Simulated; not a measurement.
A structure of SrSnO3/KNbO3 cubic perovskite (001) superlattice K3Nb4Sn4Sr5O24 on SrSnO3, with like interfaces (SrSnO3 and KNbO3 held in this type, which need not be the stable form; untilted and non-polar, as the cell's symmetry holds it, where a distortion can lie lower) off equilibrium:

```
CELL_PARAMETERS angstrom
      4.10695     0.00000     0.00000
      0.00000     4.10695     0.00000
      0.00000     0.00000    32.55835
ATOMIC_POSITIONS crystal
  Sr 0.00000 0.00000 0.00000
  O  0.50000 0.50000 0.00000
  Sn 0.50000 0.50000 0.06307
  O  0.50000 0.00000 0.06307
  O  0.00000 0.50000 0.06307
  Sr 0.00000 0.00000 0.12614
  O  0.50000 0.50000 0.12614
  Sn 0.50000 0.50000 0.18921
  O  0.50000 0.00000 0.18921
  O  0.00000 0.50000 0.18921
  Sr 0.00000 0.00000 0.25228
  O  0.50000 0.50000 0.25228
  Sn 0.50000 0.50000 0.31535
  O  0.50000 0.00000 0.31535
  O  0.00000 0.50000 0.31535
  Sr 0.00000 0.00000 0.37842
  O  0.50000 0.50000 0.37842
  Sn 0.50000 0.50000 0.44149
  O  0.50000 0.00000 0.44149
  O  0.00000 0.50000 0.44149
  Sr 0.00000 0.00000 0.50457
  O  0.50000 0.50000 0.50457
  Nb 0.50000 0.50000 0.56698
  O  0.50000 0.00000 0.56698
  O  0.00000 0.50000 0.56698
  K  0.00000 0.00000 0.62875
  O  0.50000 0.50000 0.62875
  Nb 0.50000 0.50000 0.69052
  O  0.50000 0.00000 0.69052
  O  0.00000 0.50000 0.69052
  K  0.00000 0.00000 0.75228
  O  0.50000 0.50000 0.75228
  Nb 0.50000 0.50000 0.81405
  O  0.50000 0.00000 0.81405
  O  0.00000 0.50000 0.81405
  K  0.00000 0.00000 0.87582
  O  0.50000 0.50000 0.87582
  Nb 0.50000 0.50000 0.93758
  O  0.50000 0.00000 0.93758
  O  0.00000 0.50000 0.93758
```

The numbers are results of PBE (plane waves to 420 eV, PAW), not measurements. No spin–orbit coupling; the runs are not spin-polarised. Its k-point mesh 9×9×1, Fermi–Dirac width 0.05 eV.

Q: What forces act on the atoms (eV/Å, in the order given), and what is the pressure?

A: 
| atom | Fx | Fy | Fz |
|---|---|---|---|
| Sr1 | 0.000 | 0.000 | 0.070 |
| O2 | 0.000 | 0.000 | -0.862 |
| Sn3 | 0.000 | 0.000 | 0.773 |
| O4 | 0.000 | 0.000 | -0.308 |
| O5 | 0.000 | 0.000 | -0.308 |
| Sr6 | 0.000 | 0.000 | 0.282 |
| O7 | 0.000 | 0.000 | -0.399 |
| Sn8 | 0.000 | 0.000 | 0.241 |
| O9 | 0.000 | 0.000 | -0.096 |
| O10 | 0.000 | 0.000 | -0.096 |
| Sr11 | 0.000 | 0.000 | 0.000 |
| O12 | 0.000 | 0.000 | 0.000 |
| Sn13 | 0.000 | 0.000 | -0.241 |
| O14 | 0.000 | 0.000 | 0.096 |
| O15 | 0.000 | 0.000 | 0.096 |
| Sr16 | 0.000 | 0.000 | -0.282 |
| O17 | 0.000 | 0.000 | 0.399 |
| Sn18 | 0.000 | 0.000 | -0.773 |
| O19 | 0.000 | 0.000 | 0.308 |
| O20 | 0.000 | 0.000 | 0.308 |
| Sr21 | 0.000 | 0.000 | -0.070 |
| O22 | 0.000 | 0.000 | 0.862 |
| Nb23 | 0.000 | 0.000 | 1.984 |
| O24 | 0.000 | 0.000 | -0.895 |
| O25 | 0.000 | 0.000 | -0.895 |
| K26 | 0.000 | 0.000 | 0.279 |
| O27 | 0.000 | 0.000 | -1.272 |
| Nb28 | 0.000 | 0.000 | 0.837 |
| O29 | 0.000 | 0.000 | -0.155 |
| O30 | 0.000 | 0.000 | -0.155 |
| K31 | 0.000 | 0.000 | 0.000 |
| O32 | 0.000 | 0.000 | 0.000 |
| Nb33 | 0.000 | 0.000 | -0.837 |
| O34 | 0.000 | 0.000 | 0.155 |
| O35 | 0.000 | 0.000 | 0.155 |
| K36 | 0.000 | 0.000 | -0.279 |
| O37 | 0.000 | 0.000 | 1.272 |
| Nb38 | 0.000 | 0.000 | -1.984 |
| O39 | 0.000 | 0.000 | 0.895 |
| O40 | 0.000 | 0.000 | 0.895 |

Pressure: -2.39 GPa.
